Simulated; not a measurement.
Input and output of a self-consistent single point for Co2Si (Pnma, 12 atoms in the cell) (unnamed code).

Method of the run: PBE, PAW files (plane waves; the unnamed code).

```yaml
crystal:
  lattice:
    - [4.78285, 0.00000, 0.00000]
    - [0.00000, 3.64923, 0.00000]
    - [0.00000, 0.00000, 6.86200]
  atoms:
    - { symbol: Co, position: [0.82749, 0.75000, 0.56358] }
    - { symbol: Co, position: [0.17251, 0.25000, 0.43642] }
    - { symbol: Co, position: [0.67251, 0.25000, 0.06358] }
    - { symbol: Co, position: [0.32749, 0.75000, 0.93642] }
    - { symbol: Co, position: [0.53582, 0.25000, 0.72140] }
    - { symbol: Co, position: [0.46418, 0.75000, 0.27860] }
    - { symbol: Co, position: [0.96418, 0.75000, 0.22140] }
    - { symbol: Co, position: [0.03582, 0.25000, 0.77860] }
    - { symbol: Si, position: [0.20089, 0.25000, 0.10368] }
    - { symbol: Si, position: [0.79911, 0.75000, 0.89632] }
    - { symbol: Si, position: [0.29911, 0.75000, 0.60368] }
    - { symbol: Si, position: [0.70089, 0.25000, 0.39632] }
```

Reference input (self-consistent single point, DFT, PBE, plane waves, PAW files): basis.ecutwfc = 420 eV; kpoints.mp_grid.grid = 4 6 3; hamiltonian.xc = pbe; hamiltonian.pseudopotentials = {kind: paw} (the program's default PAW files); magnetization.spin_polarized = true; scf.occupations.method = cold; scf.occupations.width = 0.1 eV. This run's input differs from it in these lines:

Unnamed-code input:
```diff
@@ -6,10 +6,10 @@
   atoms:
-    - { symbol: Co, position: [0.827490, 0.750000, 0.563580], spin: 3.0 }
-    - { symbol: Co, position: [0.172510, 0.250000, 0.436420], spin: 3.0 }
-    - { symbol: Co, position: [0.672510, 0.250000, 0.063580], spin: 3.0 }
-    - { symbol: Co, position: [0.327490, 0.750000, 0.936420], spin: 3.0 }
-    - { symbol: Co, position: [0.535820, 0.250000, 0.721400], spin: 3.0 }
-    - { symbol: Co, position: [0.464180, 0.750000, 0.278600], spin: 3.0 }
-    - { symbol: Co, position: [0.964180, 0.750000, 0.221400], spin: 3.0 }
-    - { symbol: Co, position: [0.035820, 0.250000, 0.778600], spin: 3.0 }
+    - { symbol: Co, position: [0.827490, 0.750000, 0.563580] }
+    - { symbol: Co, position: [0.172510, 0.250000, 0.436420] }
+    - { symbol: Co, position: [0.672510, 0.250000, 0.063580] }
+    - { symbol: Co, position: [0.327490, 0.750000, 0.936420] }
+    - { symbol: Co, position: [0.535820, 0.250000, 0.721400] }
+    - { symbol: Co, position: [0.464180, 0.750000, 0.278600] }
+    - { symbol: Co, position: [0.964180, 0.750000, 0.221400] }
+    - { symbol: Co, position: [0.035820, 0.250000, 0.778600] }
     - { symbol: Si, position: [0.200890, 0.250000, 0.103680] }
@@ -25,4 +25,2 @@
   pseudopotentials: { paw: { folder: ./paw }, kind: paw }
-magnetization:
-  spin_polarized: true
 scf:
```

Output, abridged:

```
SCF iter   1: F=—  HF=-43557.948172 eV  |F-HF|=—  |Δ(HF+E_count)|=         —  Δρ=6.10e-2  dr2=3.65e0  ethr=3.10e-3  ⟨swp⟩=5.1  Hψ=7562  notcnv=0  defer=9
all-band conjugate gradients solve this SCF's bands
preconditioner: auto → Kerker (q_TF=auto, 2.839 Å⁻¹)
SCF iter   2: F=—  HF=-43557.783502 eV  |F-HF|=—  |Δ(HF+E_count)|=   1.65e-1  S|Δr|=    0.00e0  Δρ=3.87e-2  dr2=1.75e0  ethr=2.40e-3  ⟨swp⟩=2.0  Hψ=2706  notcnv=0  defer=184
   [... lines left out ...]
SCF iter   7: F=—  HF=-43557.377245 eV  |F-HF|=—  |Δ(HF+E_count)|=   1.37e-4  S|Δr|=    0.00e0  Δρ=1.99e-4  dr2=3.34e-5  ethr=3.02e-7  ⟨swp⟩=2.1  Hψ=3013  notcnv=0  defer=182
SCF iter   8: F=—  HF=-43557.377228 eV  |F-HF|=—  |Δ(HF+E_count)|=   1.75e-5  S|Δr|=    0.00e0  Δρ=2.75e-5  dr2=5.34e-7  ethr=2.20e-8  ⟨swp⟩=2.0  Hψ=3004  notcnv=0  defer=182
SCF iter   9: F=-43557.377228 eV  HF=-43557.377228 eV  |F-HF|=6.90e-8  |Δ(HF+E_count)|=   2.16e-7  S|Δr|=    0.00e0  Δρ=9.31e-6  dr2=9.86e-8  ethr=6.58e-11  ⟨swp⟩=11.0  Hψ=11843  notcnv=0
SCF 1 converged in 9 iterations: F = -43557.377228 eV  dr2 = 9.86e-8
Stability not checked (fill_not_monotonic)
Free energy (F): -43557.377228 eV
Internal energy: -43557.356419 eV  (E = F + TS)
E sigma→0 (E₀):  -43557.370291 eV
Entropy (-TS):   -0.020809 eV (-1.734 meV/atom)
Fermi energy:    18.992452 eV
--- Forces (eV/Å), atoms counted from 1 ---
  atom   1  Co    -0.18510657     0.00000000     0.32019406
  atom   2  Co     0.18510657     0.00000000    -0.32019406
  atom   3  Co     0.18510657    -0.00000000     0.32019406
  atom   4  Co    -0.18510657    -0.00000000    -0.32019406
   [... lines left out ...]
  atom  12  Si    -0.19650202    -0.00000000    -0.10198392
--- Stress (GPa, compression-positive) ---
       14.780601       0.000000       0.000000
        0.000000      15.850591       0.000000
        0.000000       0.000000      18.733894
  P = ⅓ Tr σ = 16.4550 GPa (164.550 kbar)
  The stress holds the Pulay correction. Without it, at fixed plane waves, as pw.x and ABINIT print it: P = 16.3227 GPa
```

The run converged in 9 iterations. Against the reference run the free energy goes up by 3.0 meV/atom, the pressure goes from 16.97 to 16.46 GPa, the largest force goes from 0.324 to 0.370 eV/Å and the net moment of 0.20 μB/atom is absent without spin.

The starting cell comes from a database of computed structures (which also holds hypothetical and non-ambient phases and stackings), without a prior relaxation at this level. Its lattice was rescaled by a random factor within 2.5 % of one. Spin polarisation is off. With a pressure of about 16 GPa the cell is away from its equilibrium volume at this level. The unnamed code's pressure includes its estimate of the finite-basis (Pulay) stress.
